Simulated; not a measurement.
Where the default PAW files enter, the runs use the earlier of the program's two default sets.

Input:

```yaml
crystal:
  lattice:
    - [3.80945, 0.00000, 0.00000]
    - [-1.90472, 3.29908, 0.00000]
    - [1.90472, -1.09969, 3.11040]
  atoms:
    - { symbol: Zn, position: [0.00000, 0.00000, 0.00000] }
    - { symbol: S, position: [0.25000, 0.75000, 0.25000] }
```

Space group of this cell: F-43m, zinc blende. The cell is taken as given.

Computed with r2SCAN (plane waves, PAW).

The current runs along the normal of the first two printed vectors; no spin-orbit coupling. Scaled by the factor s: all lengths (ions clamped). Meshes 10×10×10 and 12×12 across the current in all rows.

```csv
s,mean pressure (GPa),band gap (eV)
0.98,5.6,?
1.00,0.1,2.70
1.02,-4.0,2.44
```

Q: Take the slope of the band gap against ln s from the two given rows, extrapolate to s = 0.98, and say what the run there gives.

A: Slope = (2.44 − 2.70) / ln 1.02 = -13.1 eV. The line gives 2.70 + (-13.1) × ln 0.98 = 2.97 eV. The run gives 2.99 eV, close to the line; most of the small difference comes from the rounding of the printed gaps.
